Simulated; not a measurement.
Si under a change: isotropic strain +2.00 %

Take Si in the diamond structure (space group Fd-3m, No. 227; a = 5.470 Å) as the base.

One thing is altered: every lattice vector is stretched by 2.00 %; the atoms relax in the strained cell.

Level of theory: DFT with PBE, PAW potentials and a 420 eV plane-wave cutoff, scalar-relativistic without spin-orbit coupling. k-mesh 10×10×10 (Γ-centred); smearing 0.05 eV (Fermi–Dirac).

```csv
quantity,base,changed,shift
volume per atom,20.46 Å³,21.71 Å³,+1.25 Å³
space group,Fd-3m (No. 227),Fd-3m (No. 227),–
shortest interatomic distance,2.369 Å,2.416 Å,+0.047 Å
energy relative to the base (free energy F),0 meV/atom,+19 meV/atom,+19 meV/atom
pressure,0.00 GPa,-4.64 GPa,-4.632 GPa
band gap,0.61 eV,0.71 eV,+0.10 eV
smallest direct gap,2.55 eV,2.38 eV,-0.17 eV
width of the top valence band,3.76 eV,3.52 eV,-0.24 eV
electron mass,"0.94 mₑ along k, 0.20 mₑ across (off the special points)","0.98 mₑ along k, 0.20 mₑ across (off the special points)",–
"valley order (the lowest conduction-band minima on the path, energy above the VBM, named in the base's zone)","a point along ⟨100⟩, about 1.0 Å⁻¹ from Γ 0.61 eV; L along ⟨111⟩ 1.46 eV","a point along ⟨100⟩, about 0.9 Å⁻¹ from Γ 0.71 eV; L along ⟨111⟩ 1.25 eV",–
```

Final structure:

```
CELL_PARAMETERS angstrom
      0.00000     2.78986     2.78986
      2.78986     0.00000     2.78986
      2.78986     2.78986     0.00000
ATOMIC_POSITIONS crystal
  Si 0.00000 0.00000 0.00000
  Si 0.25000 0.25000 0.25000
```

Effective masses come from finite differences of ±0.01 Å⁻¹. Along k means along the line from Γ to the band edge. The ⟨100⟩ valley is placed only to the nearest k-point sampled, and its apparent move from 1.0 to 0.9 Å⁻¹ is about one step between these points, so it does not show a real shift of the minimum. Stability against distortions was not tested.
